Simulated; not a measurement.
The parent structure is Li₂S in the anti-fluorite structure (space group Fm-3m, No. 225; a = 5.655 Å). Axes: x, y, z lie along the cube axes.

The values are results of PBEsol (PAW, without spin-orbit coupling), not measurements.

Base values:

The valley order is X along ⟨100⟩ 3.20 eV; Γ 4.21 eV.

The change: biaxial strain +1.25 %, plane normal [111], relaxed out of plane (Cartesian); in-plane vectors clamped, the third vector and the atoms free.

Question: What does the calculation give for the ratio −ε⊥/ε∥ after the change?

Answer: The ratio −ε⊥/ε∥ is 0.43.

Question: How does this affect the valley order?

Answer: The valley order (the lowest conduction-band minima on the path, energy above the VBM, named in the base's zone) becomes X along [001] 3.17 eV; Γ 4.06 eV (base: X along ⟨100⟩ 3.20 eV; Γ 4.21 eV).

Question: Predict the new hole mass.

Answer: The hole mass amounts to 0.30 mₑ out of plane, 2.1 mₑ in plane (at Γ).

The levels and masses belong to the bands next to the band gap. Effective masses come from finite differences of ±0.01 Å⁻¹. No phonon test of stability was made.
